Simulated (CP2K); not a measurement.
Worked example: relaxation of the atoms of K2Pt (cubic antifluorite structure, Fm-3m, lowered to I4mm in the start by the displaced Pt atom; 3 atoms in the cell) in CP2K.

Method of the run: LDA (Pade form), GPW, DZVP-MOLOPT-SR-GTH basis, GTH-PADE potentials (GTH_POTENTIALS) run with CP2K.

The change in words: one atom moved by 0.15 angstrom; EXTRAPOLATION: default → USE_GUESS; MAX_FORCE: default → 0.0039; RMS_FORCE: default → 0.0026. Reference geometry:
```
K2Pt
1.0
    5.33176     0.00000     0.00000
    2.66588     4.61744     0.00000
    2.66588     1.53914     4.35336
K Pt
2 1
Cartesian
  7.99763   4.61744   3.26502
  2.66588   1.53915   1.08834
  0.00000   0.00000   0.00000
```

Reference input (self-consistent single point, DFT LDA (Pade form), GPW, DZVP-MOLOPT-SR-GTH basis, GTH-PADE potentials (GTH_POTENTIALS)): CUTOFF = 500 Ry; REL_CUTOFF = 50 Ry; SMEAR/METHOD = FERMI_DIRAC; ELECTRONIC_TEMPERATURE = 580.23 K; KPOINTS/SCHEME = MONKHORST-PACK 3 3 3; XC_FUNCTIONAL = PADE; K/BASIS_SET = DZVP-MOLOPT-SR-GTH; K/POTENTIAL = GTH-PADE-q9; Pt/BASIS_SET = DZVP-MOLOPT-SR-GTH; Pt/POTENTIAL = GTH-PADE-q18; METHOD = GPW; EPS_DEFAULT = 1e-10. This run's input differs from it in these lines:

```diff
@@ -2,3 +2,3 @@
   PROJECT calc
-  RUN_TYPE ENERGY_FORCE
+  RUN_TYPE GEO_OPT
   PRINT_LEVEL MEDIUM
@@ -14,2 +14,3 @@
       EPS_DEFAULT 1E-10
+      EXTRAPOLATION USE_GUESS
     &END QS
@@ -71,3 +72,3 @@
       K        2.66587800     1.53914525     1.08834025
-      Pt       0.00000000     0.00000000     0.00000000
+      Pt       0.10606462     0.06123644    -0.08660141
     &END COORD
@@ -89,2 +90,18 @@
 &END FORCE_EVAL
+&MOTION
+  &GEO_OPT
+    OPTIMIZER BFGS
+    MAX_ITER 60
+    MAX_FORCE 0.0039
+    RMS_FORCE 0.0026
+  &END GEO_OPT
+  &PRINT
+    &CELL ON
+    &END CELL
+    &RESTART OFF
+    &END RESTART
+    &RESTART_HISTORY OFF
+    &END RESTART_HISTORY
+  &END PRINT
+&END MOTION
```

Output (repeated stretches shortened):

```
 SCF WAVEFUNCTION OPTIMIZATION

  Step     Update method      Time    Convergence         Total energy    Change
     1 NoMix/Diag. 0.20E+00      -     2.03790390      -177.4026500902 -1.77E+02
     2 Broy./Diag. 0.20E+00      -     0.01824847      -176.9310293893  4.72E-01
     3 Broy./Diag. 0.20E+00      -     0.11072770      -176.9665308671 -3.55E-02
     4 Broy./Diag. 0.20E+00      -     0.03275771      -177.3296253801 -3.63E-01
     5 Broy./Diag. 0.20E+00      -     0.04447024      -176.7811687149  5.48E-01
     6 Broy./Diag. 0.20E+00      -     0.00566650      -177.0466826806 -2.66E-01
   [... 13 lines left out ...]
    20 Broy./Diag. 0.20E+00      -     0.00000054      -177.1806568472 -2.75E-06
    21 Broy./Diag. 0.20E+00      -     0.00000025      -177.1806544611  2.39E-06
    22 Broy./Diag. 0.20E+00      -     0.00000063      -177.1806545117 -5.06E-08
    23 Broy./Diag. 0.20E+00      -     0.00000002      -177.1806550206 -5.09E-07
  *** SCF run converged in    23 steps ***

  Overlap energy of the core charge distribution:               0.00000000000000
  Self energy of the core charge distribution:               -297.04581573789369
  Core Hamiltonian energy:                                     67.70003404622193
  Hartree energy:                                              72.28087708573433
  Exchange-correlation energy:                                -20.11575041383052
  Electronic entropic energy:                                  -0.00000000086184
  Fermi energy:                                                 0.13470980601566

  Total energy:                                              -177.18065502062979
  Total energy (extrapolated to T->0):                       -177.18065502019886

                     Mulliken Population Analysis

   [... lines left out ...]
  Fermi energy:                                                 0.13468119404005
  Total energy:                                              -177.18087231053133
  Fermi energy:                                                 0.13463624586344
  Total energy:                                              -177.18122488603578
  Fermi energy:                                                 0.13463625272259
  Total energy:                                              -177.18122489588322
 ***                    GEOMETRY OPTIMIZATION COMPLETED                      ***
  Fermi energy:                                                 0.13463625272259
  Total energy:                                              -177.18122489588322
   [... lines left out ...]
       1     K        1          8.689537                              0.310463
       2     K        1          8.689537                              0.310463
       3     Pt       2         18.620926                             -0.620926
 # Total charge                             36.000000                  0.000000

 ENERGY| Total FORCE_EVAL ( QS ) energy [hartree]           -177.181224895883219
```

The run converged. 

Summary of the result:
- Free energy E − TS = -4821.3467 eV
- Top of the valence band (on the code's own zero) = 2.70 eV
- Gap on the k-point mesh = 1.86 eV
- Pressure = -1.72 GPa
- Relaxation steps = 5

The starting cell comes from a database of computed structures (which also holds hypothetical and non-ambient phases and stackings), without a prior relaxation at this level. Its lattice was rescaled by up to half a per cent. For this run, on top of that: one atom moved by 0.15 angstrom. Spin-orbit coupling is off. Values carry the incompleteness of an atom-centred basis.

Cost on one core of a shared machine: roughly 2 min.
